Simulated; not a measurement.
A self-consistent single point of ZrO2 (Pbca, 24 atoms in the cell) with the unnamed code

Computed with PBEsol, default PAW files made with PBE (plane waves; the unnamed code).

The input file:

Unnamed-code input:
```yaml
# ZrO2
crystal:
  lattice:
    - [5.52120300, 0.00000000, 0.00000000]
    - [0.00000000, 9.85821600, 0.00000000]
    - [0.00000000, 0.00000000, 5.85539800]
  atoms:
    - { symbol: Zr, position_ang: [0.75750905, 1.27072404, 5.28625331] }
    - { symbol: Zr, position_ang: [3.51811055, 3.65838396, 0.56914469] }
    - { symbol: Zr, position_ang: [2.00309245, 8.58749196, 2.35855431] }
    - { symbol: Zr, position_ang: [4.76369395, 6.19983204, 3.49684369] }
    - { symbol: Zr, position_ang: [4.76369395, 8.58749196, 0.56914469] }
    - { symbol: Zr, position_ang: [2.00309245, 6.19983204, 5.28625331] }
    - { symbol: Zr, position_ang: [3.51811055, 1.27072404, 3.49684369] }
    - { symbol: Zr, position_ang: [0.75750905, 3.65838396, 2.35855431] }
    - { symbol: O, position_ang: [4.50806225, 0.09365305, 4.98235816] }
    - { symbol: O, position_ang: [1.74746075, 4.83545495, 0.87303984] }
    - { symbol: O, position_ang: [3.77374225, 9.76456295, 2.05465916] }
    - { symbol: O, position_ang: [1.01314075, 5.02276105, 3.80073884] }
    - { symbol: O, position_ang: [1.01314075, 9.76456295, 0.87303984] }
    - { symbol: O, position_ang: [3.77374225, 5.02276105, 4.98235816] }
    - { symbol: O, position_ang: [1.74746075, 0.09365305, 3.80073884] }
    - { symbol: O, position_ang: [4.50806225, 4.83545495, 2.05465916] }
    - { symbol: O, position_ang: [2.55852547, 2.28119118, 5.20544882] }
    - { symbol: O, position_ang: [5.31912697, 2.64791682, 0.64994918] }
    - { symbol: O, position_ang: [0.20207603, 7.57702482, 2.27774982] }
    - { symbol: O, position_ang: [2.96267753, 7.21029918, 3.57764818] }
    - { symbol: O, position_ang: [2.96267753, 7.57702482, 0.64994918] }
    - { symbol: O, position_ang: [0.20207603, 7.21029918, 5.20544882] }
    - { symbol: O, position_ang: [5.31912697, 2.28119118, 3.57764818] }
    - { symbol: O, position_ang: [2.55852547, 2.64791682, 2.27774982] }
kpoints:
  mp_grid: { grid: [6, 3, 5] }
hamiltonian:
  xc: pbesol
  pseudopotentials: { kind: paw }
scf:
  occupations: { method: methfessel_paxton, width: 0.0037 Ry }
output:
  forces: true
  eigenvalues: true
  stress: true
```

Log, with long lists cut:

```
WARN basis.ecutwfc = 420 eV, the default
WARN dft: RAYON_NUM_THREADS=1 ignored (pool sized by the plan → 1); use --threads N
Pseudopotentials: kind: paw
Pseudopotential: Zr, paw, valence charge 12
Pseudopotential: O, paw, valence charge 6
Crystal: 24 atoms, lattice volume = 318.705 Å³
Basis set: ecut = 420 eV, 6261 PW (Γ), exchange–correlation on 80×144×80 points (8 copies of the dense FFT grid, shifted against one another)
Bands: 120, of which v1, the nominal top of the filled ones, is band 96 counted from 1 (95 counted from 0)
Symmetry: 8 space group operations
Space group: Pbca (ITA 61), of the structure as read, at distance tolerance 6.8e-5 Å
k-points: 24 of 90
PAW frozen core: Zr, regenerated for the run's functional, and the local potential with it
PAW frozen core: O, regenerated for the run's functional, and the local potential with it
Initial density: superposition of atomic densities (neutral atoms: chi_scale 0, normalization atom), corrected by the library's trained network
Initial wavefunctions: pseudopotential atomic-orbital guess
Eigensolver: davidson
Functional: x = pbesol(κ = 0.804, μ = 0.12345679012345678), c = pbesol(β = 0.046)
SCF iter   1: F=—  HF=-42044.366032 eV  |F-HF|=—  |Δ(HF+E_count)|=         —  Δρ=1.62e-2  dr2=6.94e-1  ethr=1.77e-3  ⟨swp⟩=4.7  Hψ=10879  notcnv=0  defer=25
all-band conjugate gradients solve this SCF's bands
preconditioner: auto → Resta (q_TF=auto, 2.507 Å⁻¹)
SCF iter   2: F=—  HF=-42044.213206 eV  |F-HF|=—  |Δ(HF+E_count)|=   1.53e-1  S|Δr|=    0.00e0  Δρ=4.83e-3  dr2=5.37e-2  ethr=3.62e-4  ⟨swp⟩=2.0  Hψ=4773  notcnv=0  defer=430
SCF iter   3: F=—  HF=-42044.201781 eV  |F-HF|=—  |Δ(HF+E_count)|=   1.14e-2  S|Δr|=    0.00e0  Δρ=1.54e-3  dr2=6.20e-3  ethr=2.80e-5  ⟨swp⟩=2.0  Hψ=4097  notcnv=0  defer=430
SCF iter   4: F=—  HF=-42044.201672 eV  |F-HF|=—  |Δ(HF+E_count)|=   1.09e-4  S|Δr|=    0.00e0  Δρ=5.26e-4  dr2=7.49e-4  ethr=3.23e-6  ⟨swp⟩=2.0  Hψ=4562  notcnv=0  defer=430
SCF iter   5: F=—  HF=-42044.201612 eV  |F-HF|=—  |Δ(HF+E_count)|=   5.97e-5  S|Δr|=    0.00e0  Δρ=1.87e-4  dr2=1.03e-4  ethr=3.90e-7  ⟨swp⟩=2.0  Hψ=3982  notcnv=0  defer=430
SCF iter   6: F=—  HF=-42044.201650 eV  |F-HF|=—  |Δ(HF+E_count)|=   3.73e-5  S|Δr|=    0.00e0  Δρ=3.90e-5  dr2=5.54e-6  ethr=5.34e-8  ⟨swp⟩=2.0  Hψ=3602  notcnv=0  defer=430
SCF iter   7: F=—  HF=-42044.201682 eV  |F-HF|=—  |Δ(HF+E_count)|=   3.21e-5  S|Δr|=    0.00e0  Δρ=9.96e-6  dr2=4.11e-7  ethr=2.89e-9  ⟨swp⟩=2.0  Hψ=3640  notcnv=0  defer=430
SCF iter   8: F=-42044.201682 eV  HF=-42044.201682 eV  |F-HF|=1.59e-8  |Δ(HF+E_count)|=   5.66e-7  S|Δr|=    0.00e0  Δρ=2.11e-6  dr2=1.73e-8  ethr=5.21e-11  ⟨swp⟩=9.9  Hψ=12206  notcnv=0
SCF 1 converged in 8 iterations: F = -42044.201682 eV  dr2 = 1.73e-8
SCF converged after 8 iterations
Stability not checked (fill_not_monotonic)
Free energy (F): -42044.201682 eV
Harris-Foulkes:  -42044.201682 eV  (|F-HF|=1.59e-8)
Internal energy: -42044.201682 eV  (E = F + TS)
E sigma→0 (E₀):  -42044.201682 eV
Fermi energy:    9.864907 eV
Step filling:    the computed levels leave a gap of 3.7364 eV = 74.2 smearing widths
--- Per-component energies (eV) ---
  E_band       = -1130.316831
  E_kinetic    = 5478.312513
  E_local      = -11798.925405  (includes V_loc(G=0)·N_el)
  E_nonlocal   = 1388.955806
  E_hartree    = 4021.580171
  E_xc         = -2460.681290
  E_vxc        = -3032.877512  (∫ρ·V_xc dr)
  E_paw        = -25627.584923  (= ΣΔE_a)
  E_vpaw       = -1208.984046  (= ΣTr[D̂ρ^β])
  E_aug_tail   = 0.039566  (compensation charges beyond the density's cutoff)
  E_ewald      = -13047.788491
  E_core_change = 1.890370  (= ΣΔE_core)
  E_smearing   = -0.000000  (= −TS)
  E_closure    = 0.000000  (closes the sum)
  Σ components = -42044.201682   (vs F -42044.201682, Δ=0.00e0)
--- Forces (eV/Å), atoms counted from 1 ---
  atom   1  Zr     0.05193971     0.36222157    -0.26202426
  atom   2  Zr     0.05193971    -0.36222157     0.26202426
  atom   3  Zr    -0.05193971    -0.36222157    -0.26202426
  atom   4  Zr    -0.05193971     0.36222157     0.26202426
  atom   5  Zr    -0.05193971    -0.36222157     0.26202426
  atom   6  Zr    -0.05193971     0.36222157    -0.26202426
  atom   7  Zr     0.05193971     0.36222157     0.26202426
  atom   8  Zr     0.05193971    -0.36222157    -0.26202426
  atom   9  O      0.22743553     0.46412459    -0.14259446
  atom  10  O      0.22743553    -0.46412459     0.14259446
  atom  11  O     -0.22743553    -0.46412459    -0.14259446
  atom  12  O     -0.22743553     0.46412459     0.14259446
  atom  13  O     -0.22743553    -0.46412459     0.14259446
  atom  14  O     -0.22743553     0.46412459    -0.14259446
  atom  15  O      0.22743553     0.46412459     0.14259446
  atom  16  O      0.22743553    -0.46412459    -0.14259446
  atom  17  O      0.10718833    -0.23440273    -0.32096128
  atom  18  O      0.10718833     0.23440273     0.32096128
  atom  19  O     -0.10718833     0.23440273    -0.32096128
  atom  20  O     -0.10718833    -0.23440273     0.32096128
  atom  21  O     -0.10718833     0.23440273     0.32096128
  atom  22  O     -0.10718833    -0.23440273    -0.32096128
  atom  23  O      0.10718833    -0.23440273     0.32096128
  atom  24  O      0.10718833     0.23440273    -0.32096128
  max |Σ_I F_I| component: 1.39e-16 eV/Å
--- Stress (GPa, compression-positive) ---
       -0.373640       0.000000       0.000000
        0.000000      -0.799455       0.000000
        0.000000       0.000000      -2.245605
  P = ⅓ Tr σ = -1.1396 GPa (-11.396 kbar)
  The stress holds the Pulay correction. Without it, at fixed plane waves, as pw.x and ABINIT print it: P = -1.7820 GPa
--- Band table (eV; the first three rows and the last of 24) ---
  k-point 0: bands = ["-39.0526", "-39.0352", "-39.0128", "-38.9954", "-38.9949", "-38.9946", "-38.9636", "-38.9634", "-17.7468", "-17.7353", "-17.7025", "-17.6498", "-17.6364", "-17.5246", "-17.5037", "-17.3977", "-17.3748", "-17.3223", "-17.2984", [...]
  k-point 1: bands = ["-39.0492", "-39.0340", "-39.0173", "-39.0101", "-38.9893", "-38.9826", "-38.9656", "-38.9644", "-17.7477", "-17.7366", "-17.6702", "-17.6582", "-17.6551", "-17.5125", "-17.4900", "-17.4745", "-17.3293", "-17.3131", "-17.2927", [...]
  k-point 2: bands = ["-39.0396", "-39.0303", "-39.0258", "-39.0244", "-38.9800", "-38.9734", "-38.9715", "-38.9675", "-17.7430", "-17.7182", "-17.7145", "-17.6818", "-17.5541", "-17.5361", "-17.5290", "-17.4312", "-17.4005", "-17.3038", "-17.2866", [...]
  k-point 23: bands = ["-39.0200", "-39.0200", "-39.0187", "-39.0187", "-38.9845", "-38.9845", "-38.9831", "-38.9831", "-17.7171", "-17.7171", "-17.7098", "-17.7098", "-17.5828", "-17.5828", "-17.5478", "-17.5478", "-17.3206", "-17.3206", [...]
```

The run converged in 8 iterations.

The starting cell was generated: these elements placed on a structure prototype, without a prior relaxation; it need not be a known phase or ordering of this composition. Its lattice was rescaled by a random factor within 2.5 % of one. The unnamed code's pressure includes its estimate of the finite-basis (Pulay) stress. Without the estimate this run gives -1.78 GPa.

Cost on one core of a shared machine: roughly 70 s.
